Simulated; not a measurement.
A run: r2SCAN, PAW, 500 eV (scalar-relativistic without spin-orbit coupling).

Input:

Input:
```yaml
crystal:
  lattice:
    - [2.5807691626, 0, 0]
    - [-1.2903845813, 2.2350116561, 0]
    - [0, 0, 5.1053188621]
  atoms:
    - { symbol: Zn, position: [0.3333333333, 0.6666666667, 0.75] }
    - { symbol: Zn, position: [0.6666666667, 0.3333333333, 0.25] }
basis: { ecutwfc: 500, ecutrho_ratio: 4, xc_grid: 4, fft_grid_basis: typed }
kpoints: { mp_grid: { grid: [21, 21, 9] } }
hamiltonian:
  xc: r2scan
  dispersion: none
  pseudopotentials: { kind: paw }
scf: { occupations: { method: fermi_dirac, width: 0.05 }, convergence: { dr2_threshold: 0.0000000002 } }
output: { forces: true, stress: true }
```

Output (explanatory and most iteration lines left out):

```
Pseudopotential: Zn, paw, valence charge 12
Crystal: 2 atoms, lattice volume = 29.448 Å³
Basis set: ecut = 500 eV, 775 PW (Γ), exchange–correlation on 80×80×160 points (64 copies of the dense FFT grid, shifted against one another)
Bands: 16, of which v1, the nominal top of the filled ones, is band 12 counted from 1 (11 counted from 0)
Symmetry: 24 space group operations
Space group: P63/mmc (ITA 194), of the structure as read, at distance tolerance 3.1e-5 Å
k-points: 240 of 3969
Functional: x = r2scan, c = r2scan; τ floored in thin density (d = 2e-4 eV/Å³)
SCF iter   1: F=—  HF=-6651.354059 eV  |F-HF|=—  |Δ(HF+E_count)|=         —  Δρ=2.23e-2  dr2=7.23e-2  dr2_τ=2.44e-3  ethr=1.77e-3  ⟨swp⟩=5.2  Hψ=19860  notcnv=0
SCF iter   2: F=—  HF=-6651.342171 eV  |F-HF|=—  |Δ(HF+E_count)|=   1.19e-2  Δρ=1.28e-3  dr2=3.34e-4  dr2_τ=3.28e-4  ethr=3.01e-4  ⟨swp⟩=2.8  Hψ=9976  notcnv=0  defer=5
SCF 1 converged in 8 iterations: F = -6651.338830 eV  dr2 = 2.89e-11
SCF converged after 8 iterations
Free energy (F): -6651.338830 eV
Internal energy: -6651.335209 eV  (E = F + TS)
E sigma→0 (E₀):  -6651.337020 eV
Entropy (-TS):   -0.003621 eV (-1.811 meV/atom)
Fermi energy:    11.221906 eV
--- Forces (eV/Å), atoms counted from 1 ---
  atom   1  Zn    -0.00000000     0.00000000     0.00000000
  atom   2  Zn     0.00000000    -0.00000000     0.00000000
--- Stress (GPa, compression-positive) ---
        0.719068       0.000000       0.000000
        0.000000       0.719068       0.000000
        0.000000       0.000000      -1.196620
  P = ⅓ Tr σ = 0.0805 GPa (0.805 kbar)
```

The cell is hcp zinc, relaxed beforehand with r2SCAN on a 20×20×10 k-mesh with its symmetry kept. There its stress was below 0.001 GPa, so the stress printed here comes from the change of k-mesh: the cell's shape is not converged with the mesh. Its c/a is also well above the measured one.
